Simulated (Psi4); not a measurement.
Psi4 1.11, B3LYP/def2-tzvp, scf_type pk: Hg(Br)2 ([Br][Hg][Br]), 3 atoms. The geometry is a generated start, not checked to be a minimum at this level.

```
Quantity                                            Result
-------------------------  -------------------------------
task                                                energy
method                                               b3lyp
basis                                            def2-tzvp
memory                                                7 GB
e_convergence                                        1e-08
d_convergence                                        1e-07
guess                       auto, which took SAD (default)
diis_max_vecs                                 10 (default)
scf_initial_accelerator                    adiis (default)
dft_radial_points                             75 (default)
dft_spherical_points                         302 (default)
effective core potentials  those of the basis set, past Kr
basis functions                                        139
grid points                                          64994
```

```xyz
3

Hg     0.0102    -0.0015     0.0008
Br    -0.2088     1.8902    -1.4897
Br     0.1986    -1.8887     1.4888
```

The reference run uses exact four-centre integrals (scf_type = pk). Single runs; times are not shown.

Settings tried, all else as in the reference:
- scf_type = cd, cholesky_tolerance = 1e-06
- scf_type = dfdirj+link
- scf_type = mem_df
- scf_type = dfdirj+snlink
- scf_type = dfdirj+cosx
- scf_type = cd, cholesky_tolerance = 0.0001 (default)
- scf_type = dfdirj+cosx, cosx_radial_points_final = 25, cosx_spherical_points_final = 50
- scf_type = cd, cholesky_tolerance = 0.001
- scf_type = dfdirj+cosx, cosx_radial_points_final = 75, cosx_spherical_points_final = 302
- scf_type = dfdirj+cosx, cosx_radial_points_final = 50, cosx_spherical_points_final = 194
- scf_type = cd, cholesky_tolerance = 1e-05

### Question
Sort the settings: which keep to the reference within 1.0 meV/atom in energy, and which don't?

### Answer
Within it: scf_type = cd, cholesky_tolerance = 1e-06; scf_type = mem_df; scf_type = dfdirj+cosx, cosx_radial_points_final = 75, cosx_spherical_points_final = 302; scf_type = dfdirj+snlink; scf_type = dfdirj+link; scf_type = cd, cholesky_tolerance = 1e-05. Outside: scf_type = dfdirj+cosx, cosx_radial_points_final = 50, cosx_spherical_points_final = 194; scf_type = cd, cholesky_tolerance = 0.0001 (default); scf_type = dfdirj+cosx; scf_type = cd, cholesky_tolerance = 0.001; scf_type = dfdirj+cosx, cosx_radial_points_final = 25, cosx_spherical_points_final = 50.

| setting | energy against the reference |
|---|---|
| scf_type = cd, cholesky_tolerance = 1e-06 | −0.048 meV/atom |
| scf_type = mem_df | +0.054 meV/atom |
| scf_type = dfdirj+cosx, cosx_radial_points_final = 75, cosx_spherical_points_final = 302 | −0.14 meV/atom |
| scf_type = dfdirj+snlink | −0.23 meV/atom |
| scf_type = dfdirj+link | −0.25 meV/atom |
| scf_type = cd, cholesky_tolerance = 1e-05 | −0.58 meV/atom |
| scf_type = dfdirj+cosx, cosx_radial_points_final = 50, cosx_spherical_points_final = 194 | +2.4 meV/atom |
| scf_type = cd, cholesky_tolerance = 0.0001 (default) | +4.5 meV/atom |
| scf_type = dfdirj+cosx | −5.6 meV/atom |
| scf_type = cd, cholesky_tolerance = 0.001 | +18 meV/atom |
| scf_type = dfdirj+cosx, cosx_radial_points_final = 25, cosx_spherical_points_final = 50 | +110 meV/atom |

Total energies are compared; such shifts often cancel in part in energy differences. The DFDIRJ builders fit J, which adds its shift to that of exchange. Psi4 runs the final COSX grid once, on the density of the start grid. No test of the SCF solution's stability was run. Also tried and not ranked: scf_type = direct (same energy as a listed run); scf_type = cd, cholesky_tolerance = 0.01 (possibly another state). The tolerance is a choice made for this comparison.
